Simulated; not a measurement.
Data:

End structure of the (111)B surface of zinc-blende BN (in the relaxation 3 B–N bonds broke), N-terminated, 2x2 cell from a buckled start (bottom of the slab: 3 H on 4 bottom sites):

```xyz
43
Lattice="5.1263 0.0000 0.0000 -2.5631 4.4395 0.0000 0.0000 0.0000 26.5000" Properties=species:S:1:pos:R:3 pbc="T T T"
B      1.2517     0.7573     9.2342
B      3.8748     0.7573     9.2341
B      0.0001     2.9251     9.2342
B      2.5633     2.9598     9.5840
N     -0.0001     1.4798     9.8148
N      2.5633     1.4918     9.7764
N     -1.2919     3.6936     9.7759
N      1.2921     3.6937     9.7764
B      0.0000     1.4798    11.3756
B      2.5631     1.4798    11.3756
B     -1.2816     3.6996    11.3756
B      1.2816     3.6996    11.3756
N      0.0000     0.0000    11.8988
N      2.5631     0.0000    11.8988
N     -1.2816     2.2197    11.8988
N      1.2816     2.2197    11.8988
B      0.0015    -0.0017    13.4785
B      2.5616    -0.0009    13.4822
B     -1.2823     2.2219    13.4785
B      1.2824     2.2202    13.4863
N      1.2816     0.7351    13.9869
N      3.8447     0.7399    13.9674
N     -0.0041     2.9621    13.9869
N      2.5673     2.9620    13.9887
B      1.2814     0.7277    15.6408
B      3.8449     0.7401    15.6174
B     -0.0107     2.9657    15.6408
B      2.5739     2.9659    15.6406
N     -0.0024     1.4785    15.9891
N      2.5655     1.4785    15.9892
N     -1.2815     3.6997    16.1523
N      1.2816     3.7023    15.9892
B      0.0046     1.4825    18.2993
B      2.5589     1.4826    18.2991
B     -1.2815     3.6997    17.9058
B      1.2818     3.6946    18.2992
N     -0.0047     0.0030    18.3106
N      2.5683     0.0030    18.3104
N      3.8449     2.2142    18.3106
N      1.2817     2.2199    18.4125
H      1.2557     0.7555     8.0300
H      3.8708     0.7550     8.0300
H      0.0006     2.9295     8.0300
```

Slab: 43 atoms, 10.4 Å thick at the start with caps and adatoms (thin: gaps and levels are the slab's own); k 5x5x1, smearing 0.025 eV, dipole-corrected; 8 atoms held, the rest relaxed; start symmetry kept, larger cells not searched; spin-polarised, ending with about 3.0 μB a cell; orders that need a larger cell were not tried, no spin-orbit, no U. In PBE it is, or lies within 0.01 eV a 1x1 cell of, the lowest of the 2 structures of its composition computed so far; larger cells were not tried.

Q: Predict the highest filled level below the top vacuum level from the program with PBE.

A: 6.04 eV

Q: Give the gap of the slab on its k-mesh at the level PBE.

A: 0.31 eV
